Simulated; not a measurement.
We consider MoS₂ (R3m, No. 160, 3 atoms in the cell; start mp-1434; the 3R polytype, a measured phase beside the more common 2H), described by r²SCAN+rVV10 (PAW).

Numerical settings: plane-wave cutoff 500 eV, 14×14×14 k mesh, Fermi–Dirac smearing 0.05 eV, no spin polarisation, scalar-relativistic PAW data made under PBE.

Cell (relaxed at this level):

```
CELL_PARAMETERS angstrom
      1.58763     0.91662     6.18969
     -1.58763     0.91662     6.18969
      0.00000    -1.83323     6.18969
ATOMIC_POSITIONS crystal
  Mo 0.99977 0.99977 0.99977
  S  0.41684 0.41684 0.41684
  S  0.24941 0.24941 0.24941
```

What does this level give for the band gap?


- band gap = 1.05 eV (on the SCF k mesh)

Note: the relaxation could not lower the start's symmetry, so the cell can be a saddle point above a distorted one.

Spin–orbit coupling is not included.

The program is a quantum-chemistry and plane-wave code.
